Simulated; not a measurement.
**Si (P6₃/mmc, No. 194, 4 atoms in the cell; start mp-165; another form than the element's usual one): band gap by level of theory**

No measured value is used here.

```
level (code)                   value (eV)  cell (Å³/atom)
------------------------  ---------------  --------------
LDA              0.27 (indirect)           19.68
PBEsol           0.30 (indirect)           20.03
r²SCAN+rVV10     0.56 (indirect)           20.06
r²SCAN0          1.67 (indirect)           19.96
G0W0@PBEsol+SOC             0.93           20.05
```

Computed values are for a static lattice.  r²SCAN0: the relaxation could not lower the start's symmetry, so the cell can be a saddle point above a distorted one. G0W0@PBEsol+SOC: the correction to the complete basis was taken at k points off the band edges. G0W0@PBEsol+SOC: spin–orbit coupling enters as the shift of the gap found with a semilocal functional. Values are at the level's own equilibrium cell; G0W0@PBEsol+SOC at the PBEsol cell. Cutoffs and k meshes differ between the levels. The program's density-functional and Hartree–Fock values are scalar-relativistic unless marked +SOC, with PAW data made under PBE.

A start named mp-… is a Materials Project structure, which need not be a measured phase.

The program is an electronic-structure code.
